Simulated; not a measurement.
PbSe with two functionals, uniaxial strain ε_xx = −1.19 %

The parent structure is PbSe in the rock salt structure (space group Fm-3m, No. 225; a = 6.218 Å). Axes: x, y, z lie along the cube axes.

(Cell as relaxed with PBE.)

Levels (PAW, earlier PAW set): PBE (420 eV, no SOC); r2SCAN (500 eV, spin-orbit coupling left out).

Each level relaxes its own structure.

```json
[
 {"base": "volume per atom", "PBE": "30.05 Å³", "r2SCAN": "29.47 Å³"},
 {"base": "lattice parameter a", "PBE": "6.218 Å", "r2SCAN": "6.178 Å"},
 {"base": "band gap", "PBE": "0.44 eV", "r2SCAN": "0.67 eV"}
]
```

One thing is altered: the cell is compressed by 1.19 % along x with no lateral relaxation, atoms relaxed at fixed cell.

```json
[
 {"quantity": "electron mass", "PBE": "0.14 mₑ along k, 0.12 mₑ across (at L)", "r2SCAN": "___"},
 {"quantity": "valley order (the lowest conduction-band minima on the path, energy above the VBM, named in the base's zone)", "PBE": "L along [1-1-1] 0.40 eV; a point along [011], about 0.6 Å⁻¹ from Γ 1.20 eV", "r2SCAN": "___"},
 {"quantity": "pressure (mean of the normal stresses, compression positive)", "PBE": "0.58 GPa", "r2SCAN": "___"}
]
```

Task: What does r2SCAN give?

Result: 
- electron mass, r2SCAN: 0.19 mₑ along k, 0.14 mₑ across (at L)
- valley order (the lowest conduction-band minima on the path, energy above the VBM, named in the base's zone), r2SCAN: L along [1-1-1] 0.63 eV; a point along [011], about 0.6 Å⁻¹ from Γ 1.44 eV
- pressure (mean of the normal stresses, compression positive), r2SCAN: 0.65 GPa

Both order the valleys alike; PBE's pressure lies 0.061 GPa below r2SCAN's. Neither level is exact; r2SCAN is the comparison here, not a measurement.

Spin-orbit coupling, missing from the scalar runs, can matter with Pb. Effective masses come from finite differences of ±0.01 Å⁻¹. Along k means along the line from Γ to the band edge. Stability against distortions was not tested.
